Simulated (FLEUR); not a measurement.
Worked example: self-consistent single point of TiTe (P6_3/mmc, 4 atoms in the cell) in FLEUR.

Method: FLEUR with PBEsol, all-electron FLAPW (FLEUR), scalar-relativistic valence with spin-orbit coupling in second variation.

```xyz
4
Lattice="3.5913 0.0000 0.0000 -1.7956 3.1101 0.0000 0.0000 0.0000 7.1436" Properties=species:S:1:pos:R:3 pbc="T T T"
Ti     0.0000     0.0000     3.5718
Ti     0.0000     0.0000     0.0000
Te     1.7956     1.0367     1.7859
Te     0.0000     2.0734     5.3577
```

Reference input (self-consistent single point, DFT, PBEsol, all-electron FLAPW (FLEUR), scalar-relativistic valence): Kmax = 4.2 1/bohr; GmaxXC = 16.8 1/bohr; xcFunctional = PBEs; jspins = 1; l_soc = F; mode = hist; fermiSmearingEnergy = 0.00367493 Htr; mesh (inpgen div1-3) = 7 7 3; inpgen gamma flag = false; Gmax = 16.8 1/bohr; numbands = 0; maxIterBroyd = 40. This run's input differs from it in these lines:

```diff
@@ -18,2 +18,3 @@
 &kpt div1=7 div2=7 div3=3 /
+&soc 0.0 0.0 /
 &end /
@@ -31,5 +32,5 @@
       <magnetism jspins="1"/>
-      <soc l_soc="F" theta="0.0" phi="0.0" spav="F"/>
+      <soc l_soc="T" theta="0.0" phi="0.0" spav="F"/>
       <expertModes spex="0" secvar="F"/>
-      <geometryOptimization l_f="T" forcealpha="1.0" forcemix="BFGS" epsdisp="0.00001" epsforce="0.00001"/>
+      <geometryOptimization l_f="F" forcealpha="1.0" forcemix="BFGS" epsdisp="0.00001" epsforce="0.00001"/>
       <ldaU l_linMix="F" mixParam="0.05" spinf="1.0"/>
```

Output, abridged:

```
 Iteration:     1   Distance:       5.32275452 me/bohr^3
 Iteration:     2   Distance:       4.90240283 me/bohr^3
 Iteration:     3   Distance:       3.01639645 me/bohr^3
 Iteration:     4   Distance:       1.26611728 me/bohr^3
 Iteration:     5   Distance:       1.11213400 me/bohr^3
   [... 7 lines left out ...]
 Iteration:    13   Distance:       0.00014473 me/bohr^3
 Iteration:    14   Distance:       0.00006590 me/bohr^3
 Iteration:    15   Distance:       0.00001897 me/bohr^3
 Iteration:    16   Distance:       0.00000080 me/bohr^3
 Run finished successfully
 Stop message:
   all done

[file out, last iteration]
             iter=     16
[...]
          total density-effective poten   -2.5316216714E+04
          total charge density-energy d   -4.2921264445E+02
 Updated energy parameters for spin:           1
[...]
 fermi energy and band-weighting factors:
   [... 19 lines left out ...]

[...]
FERMIE:
          first approx. to ef    (T=0)  :   0.416736 htr   (energy of the highest occ. eigenvalue)
          number of occ. states  (T=0)  :       1008
          first approx. to seigv (T=0)  : -62.182990 htr
          sum of weights of occ. states :  56.000000
          sum of semicore charge        :   0.000000 e
FERHIS:  Fermi-Energy by histogram:
          bandgap                     :   0.000197 htr
   [... lines left out ...]
          charge neutrality (T=0)     :   0.000000    (zero if the highest occ. eigenvalue is "entirely" occupied)
     EF_NEWTON:  Adjust Fermi-Energy by Newton-Method.
 Direct bandgap for spin            1 :    5.1867125037746709E-004  Htr
 ---->    free energy=                    -15293.9017828359 htr
   [... lines left out ...]
 TOTAL FORCE FOR ATOM TYPE=  2  X= -3.393   Y=  1.959   Z=  3.375
                       FX_TOT= 0.000000 FY_TOT= 0.000000 FZ_TOT= 0.000000
No new postions, force convergence required= 0.00001; max force distance= 0.00000
---->    distance of charge densities for spin  1                 it=   16:     0.000001 me/bohr**3
GENERALIZED ANDERSON MIXING: alpha=   0.05000 History-length=15
     ******* it= 16  is completed********
```

The run converged in 16 iterations. 

The starting cell comes from a database of computed structures (which also holds hypothetical and non-ambient phases and stackings), without a prior relaxation at this level. Its lattice was rescaled by a random factor within 2.5 % of one. Values depend on the basis (sphere radii, cutoffs, local orbitals), which need not be converged. The log's line on a gap gives a spacing of levels on this mesh, which the program prints for metals too.

Cost on one core of a shared machine: roughly 5 min.
